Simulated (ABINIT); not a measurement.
A self-consistent single point of AlN (F-43m, 2 atoms in the cell) with ABINIT.

Method: PBEsol, norm-conserving pseudopotentials (PseudoDojo nc-sr-04 PBEsol standard) (plane waves; ABINIT).

```
AlN
1.0
    0.00000     2.18399     2.18399
    2.18399     0.00000     2.18399
    2.18399     2.18399     0.00000
Al N
1 1
Direct
  0.00000   0.00000   0.00000
  0.75000   0.75000   0.75000
```

Reference input (self-consistent single point, DFT, LDA (PW92), plane waves, norm-conserving pseudopotentials (PseudoDojo nc-sr-04 LDA standard)): pseudos = [Al.upf, N.upf]; ecut = 1143 eV; occopt = 1; ngkpt = 7 7 7; nshiftk = 1; shiftk = 0 0 0; potentials = PseudoDojo nc-sr-04 LDA standard; nband = 6; kptopt = 1; nstep = 80; tolvrs = 1e-10; diemac = 9. This run's input differs from it in these lines:

```diff
@@ -1,2 +1,2 @@
-# AlN, PseudoDojo nc-sr-04 LDA standard
+# AlN, PseudoDojo nc-sr-04 PBEsol standard
 pp_dirpath "./"
```

Its files differ too (potentials: PseudoDojo nc-sr-04 LDA standard → PseudoDojo nc-sr-04 PBEsol standard).

The program printed (abridged):

```
--- !BeginCycle
solver: {iscf: 7, nstep: 80, nline: 4, wfoptalg: 0, }
tolerances: {tolvrs: 1.00E-10, }
...

     iter   Etot(hartree)      deltaE(h)  residm     vres2
 ETOT  1  -12.602062438576    -1.260E+01 1.139E-01 7.076E+02
 ETOT  2  -12.628287124099    -2.622E-02 4.338E-03 6.463E+02
 ETOT  3  -12.762883157867    -1.346E-01 1.114E-02 1.513E+00
 ETOT  4  -12.763277338807    -3.942E-04 5.886E-03 2.755E-02
 ETOT  5  -12.763281144812    -3.806E-06 1.106E-03 6.559E-04
 ETOT  6  -12.763281225971    -8.116E-08 2.782E-04 6.538E-05
 ETOT  7  -12.763281241551    -1.558E-08 1.577E-04 1.124E-06
 ETOT  8  -12.763281241789    -2.383E-10 5.367E-05 3.337E-09
 ETOT  9  -12.763281241790    -8.136E-13 3.970E-05 2.608E-10
 ETOT 10  -12.763281241790    -3.553E-14 1.356E-05 2.640E-13
 At SCF step   10       vres2   =  2.64E-13 < tolvrs=  1.00E-10 =>converged.

 Cartesian components of stress tensor (hartree/bohr^3)
  sigma(1 1)= -4.14396318E-05  sigma(3 2)=  0.00000000E+00
  sigma(2 2)= -4.14396318E-05  sigma(3 1)=  0.00000000E+00
  sigma(3 3)= -4.14396318E-05  sigma(2 1)=  0.00000000E+00

 ----iterations are completed or convergence reached----

 reduced coordinates (array xred) for    2 atoms
       0.000000000000      0.000000000000      0.000000000000
       0.750000000000      0.750000000000      0.750000000000
 cartesian forces (eV/Angstrom) at end:
    1     -0.00000000000000    -0.00000000000000    -0.00000000000000
    2     -0.00000000000000    -0.00000000000000    -0.00000000000000
 frms,max,avg= 0.0000000E+00 0.0000000E+00   0.000E+00  0.000E+00  0.000E+00 e/A
   [... lines left out ...]
 Fermi (or HOMO) energy (eV) =   5.71210   Average Vxc (eV)= -10.90482
   [... lines left out ...]
total_energy        : -1.27632812417901E+01
total_energy_eV     : -3.47306545183488E+02
band_energy         :  1.91665767031851E-01
...

-Cartesian components of stress tensor (GPa)         [Pressure=  1.2192E+00 GPa]
- sigma(1 1)= -1.21919586E+00  sigma(3 2)=  0.00000000E+00
- sigma(2 2)= -1.21919586E+00  sigma(3 1)=  0.00000000E+00
- sigma(3 3)= -1.21919586E+00  sigma(2 1)=  0.00000000E+00

 Calculation completed.
```

The run converged in 10 iterations. Against the reference run the pressure goes from -4.82 to 1.22 GPa and the gap on the mesh goes from 3.559 to 3.492 eV. Both gaps are too wide: zincblende AlN has its conduction-band minimum at X, which the Γ-centred 7 7 7 mesh doesn't contain.

The starting cell comes from a database of computed structures (which also holds hypothetical and non-ambient phases and stackings), without a prior relaxation at this level.
